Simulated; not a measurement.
## The (11-1) surface of monoclinic ZrO2 in its 1x1 cell (cut with top plane O, bottom plane O), relaxed from an ideal cut (the real face may reconstruct), outermost plane spacing 0.71 Å in the ideal cut (one of several cuts of this face), with 2 O a cell over the bulk's ratio, from a spin-polarised start (in the relaxation 2 O–Zr bonds formed)

Computed with PBE (plane waves to 420 eV, PAW).

Slab: 50 atoms, O34Zr16, 13.5 Å thick at the start; k 4x4x1, smearing 0.025 eV, dipole-corrected; all atoms relaxed; symmetry of the start imposed; spin-polarised from one start with parallel moments (other orders not tried), ending with about 4.0 μB a cell, a value that depends on the mesh; orders that need a larger cell were not tried, no spin-orbit, no U. Its gap by band count is narrow, 0.19 eV on this mesh, and the smearing reaches across it.

| Property | Result |
|---|---|
| ionisation potential (bulk valence edge below the top vacuum level) | 7.26 eV |
| energy released by relaxation | 1.87 eV |
| cost | roughly 2.5 core-hours |
